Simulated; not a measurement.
## Response to strain in hypothetical P4_32_12 C

The reference is C (space group P4_32_12, No. 96; a hypothetical phase, not in the database extracts checked).

```yaml
crystal:
  lattice:
    - [3.80193, 0.00000, 0.00000]
    - [0.00000, 3.80193, 0.00000]
    - [0.00000, 0.00000, 4.68108]
  atoms:
    - { symbol: C, position: [0.07569, 0.07569, 0.00000] }
    - { symbol: C, position: [0.42431, 0.57569, 0.75000] }
    - { symbol: C, position: [0.92431, 0.92431, 0.50000] }
    - { symbol: C, position: [0.57569, 0.42431, 0.25000] }
    - { symbol: C, position: [0.16669, 0.37913, 0.21640] }
    - { symbol: C, position: [0.12087, 0.66669, 0.96640] }
    - { symbol: C, position: [0.83331, 0.62087, 0.71640] }
    - { symbol: C, position: [0.87913, 0.33331, 0.46640] }
    - { symbol: C, position: [0.66669, 0.12087, 0.03360] }
    - { symbol: C, position: [0.62087, 0.83331, 0.28360] }
    - { symbol: C, position: [0.33331, 0.87913, 0.53360] }
    - { symbol: C, position: [0.37913, 0.16669, 0.78360] }
```

Cartesian axes are those of the cell as printed.

Strains are applied to the cell and any free atomic positions relax; under biaxial strain the out-of-plane vector relaxes too.

Levels (PAW): PBE (420 eV, no spin-orbit coupling); PBEsol (420 eV, no SOC).

The base cell above is that of PBE; each level relaxes its own structures.

Notes on the quantities. pressure: mean of the normal stresses, compression positive.

```json
[
 {"case": "biaxial strain −1.27 %, plane normal [001], relaxed out of plane", "pressure, PBE": "10.66 GPa", "pressure, PBEsol": "?"},
 {"case": "biaxial strain −1.25 %, plane normal [001], relaxed out of plane", "pressure, PBE": "10.49 GPa", "pressure, PBEsol": "?"},
 {"case": "biaxial strain −0.44 %, plane normal [001], relaxed out of plane", "pressure, PBE": "3.56 GPa", "pressure, PBEsol": "3.71 GPa"},
 {"case": "isotropic strain +2.82 %", "pressure, PBE": "-28.37 GPa", "pressure, PBEsol": "-29.86 GPa"}
]
```

**Question.** Complete the table.

**Answer.** 
- biaxial strain −1.27 %, plane normal [001], relaxed out of plane, pressure, PBEsol: 11.10 GPa
- biaxial strain −1.25 %, plane normal [001], relaxed out of plane, pressure, PBEsol: 10.91 GPa

The two levels differ by at most about 1.49 GPa. They put the cases in the same order.

Stability against distortions was not tested.
